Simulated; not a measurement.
## ZrN, alloy series

Start from ZrN in the rock salt structure (space group Fm-3m, No. 225).

```
ZrN
1.0
    0.00000     2.29761     2.29761
    2.29761     0.00000     2.29761
    2.29761     2.29761     0.00000
N Zr
1 1
Direct
  0.00000   0.00000   0.00000
  0.50000   0.50000   0.50000
```

The other end (x = 1) is YN in the rock salt structure (space group Fm-3m, No. 225): 14.76 Å³/atom, gap 0.21 eV.

Y replaces a fraction x of Zr; each row is one arrangement (x, atoms in the cell, starting space group or random), fully relaxed.

Calculations: PBE, scalar-relativistic without spin-orbit coupling, earlier PAW set.

Notes on the quantities. deviation of the volume from the linear: Vegard-type) interpolation; mixing energy: to 0.01 eV only: unlike meshes or grids.

| change | deviation of the volume from the linear | mixing energy | shortest interatomic distance | density |
|---|---|---|---|---|
| base | – | – | 2.298 Å | 7.20 g/cm³ |
| x(Y) = 0.25, 8 atoms, C2/m | -1.0 % | 0.00 eV/atom | 2.269 Å | 6.87 g/cm³ |
| x(Y) = 0.25, 8 atoms, I4/mmm | -1.0 % | +0.02 eV/atom | 2.294 Å | 6.86 g/cm³ |
| x(Y) = 0.5, 8 atoms, C2/m | -1.5 % | -0.01 eV/atom | 2.282 Å | 6.52 g/cm³ |
| x(Y) = 0.75, 8 atoms, Pm-3m | … | … | … | 6.16 g/cm³ |

Question: What belongs in the blanks?

Answer: 
- x(Y) = 0.75, 8 atoms, Pm-3m, deviation of the volume from the linear: -1.1 %
- x(Y) = 0.75, 8 atoms, Pm-3m, mixing energy: +0.01 eV/atom
- x(Y) = 0.75, 8 atoms, Pm-3m, shortest interatomic distance: 2.407 Å

These are small ordered cells, not random alloys; other orderings at the same x differ. Stability against distortions was not tested. The final runs are not spin-polarised. An odd electron count without spin: YZr3N4, ZrN and Y3ZrN4. The zero or small gap of YN can change with the level of theory.
